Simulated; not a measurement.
Structures of equal composition on the (000-1) surface of 4H silicon carbide (C plane on top): (√3x√3)R30° Au adatom at H3; (√3x√3)R30° Au adatom at T4. The slabs share one bottom face, and each structure is named by its start. These are constructed structures in small cells; real faces may alloy, dewet or reconstruct in larger ones, and not all known structures of the face are among them. Slabs of about 11 Å with all that they carry, Fermi-Dirac smearing of 0.025 eV. Bottom of the slabs: H caps. Relaxed from the named starts with such symmetry as they have, on meshes of like density; energies extrapolated to zero smearing; no spin-orbit coupling, no U. Both structures ran without spin; dangling bonds on the C face may carry moments, which could change the order.

Host crystal: 4H silicon carbide, with a band gap (PBE, scalar-relativistic without spin-orbit coupling).

These are r2SCAN, at the PBE geometry (plane waves to 500 eV, PAW) values and carry that method's errors.

Problem. Rank these by energy per 1x1 cell (lowest first), as r2SCAN, at the PBE geometry gives it.

Solution. (√3x√3)R30° Au adatom at H3 (0.000 eV, no gap over 0.04 eV on the mesh), (√3x√3)R30° Au adatom at T4 (0.027 eV, no gap over 0.04 eV on the mesh)
